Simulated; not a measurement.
Abridged output:

```
Pseudopotential: Al, paw, valence charge 3
Pseudopotential: Nb, paw, valence charge 13
Pseudopotential: C, paw, valence charge 4
Crystal: 8 atoms, lattice volume = 116.471 Å³
Basis set: ecut = 500 eV, 2979 PW (Γ), exchange–correlation on 96×96×432 points (64 copies of the dense FFT grid, shifted against one another)
Bands: 41, of which v1, the nominal top of the filled ones, is band 33 counted from 1 (32 counted from 0)
Symmetry: 24 space group operations
k-points: 99 of 1156
Functional: x = r2scan, c = r2scan; τ floored in thin density (d = 2e-4 eV/Å³)
SCF iter   1: F=—  HF=-19843.424566 eV  |F-HF|=—  |Δ(HF+E_count)|=         —  Δρ=9.27e-3  dr2=1.10e-1  dr2_τ=3.38e-1  ethr=1.77e-3  ⟨swp⟩=6.5  Hψ=15892  notcnv=0  defer=20
SCF iter   2: F=—  HF=-19843.465811 eV  |F-HF|=—  |Δ(HF+E_count)|=   4.12e-2  Δρ=4.79e-3  dr2=2.09e-2  dr2_τ=2.21e-3  ethr=1.66e-4  ⟨swp⟩=2.0  Hψ=7225  notcnv=0  defer=103
SCF 1 converged in 9 iterations: F = -19843.466360 eV  dr2 = 5.66e-11
SCF converged after 9 iterations
Free energy (F): -19843.466360 eV
Internal energy: -19843.438525 eV  (E = F + TS)
E sigma→0 (E₀):  -19843.452442 eV
Entropy (-TS):   -0.027835 eV (-3.479 meV/atom)
Fermi energy:    14.851190 eV
--- Forces (eV/Å), atoms counted from 1 ---
  atom   1  Al     0.00000000     0.00000000     0.00000000
  atom   2  Al     0.00000000    -0.00000000     0.00000000
  atom   3  Nb    -0.00000000     0.00000000     0.00013367
  atom   4  Nb     0.00000000    -0.00000000     0.00013367
  atom   5  Nb    -0.00000000    -0.00000000    -0.00013367
  atom   6  Nb    -0.00000000     0.00000000    -0.00013367
  atom   7  C      0.00000000     0.00000000     0.00000000
  atom   8  C      0.00000000     0.00000000     0.00000000
--- Stress (GPa, compression-positive) ---
       -0.001180       0.000000       0.000000
       -0.000000      -0.001180       0.000000
        0.000000       0.000000       0.000384
  P = ⅓ Tr σ = -0.0007 GPa (-0.007 kbar)
```

Q: What was computed, and what are the main results?

A: Nb2AlC (space group P6_3/mmc, No. 194), 8 atoms in the cell, with Kohn–Sham DFT with the r2SCAN functional, run with PAW and 500 eV plane waves, without spin-orbit coupling. The last SCF converged to F = -19843.466360 eV, or -2480.4333 eV per atom, at a pressure of 0.00 GPa. The total energy compares only with runs of the same code, potentials and settings.

A substituted structure can be a hypothetical phase: it was relaxed in the symmetry of its start and not tested for stability. No spin polarisation for Nb2AlC.
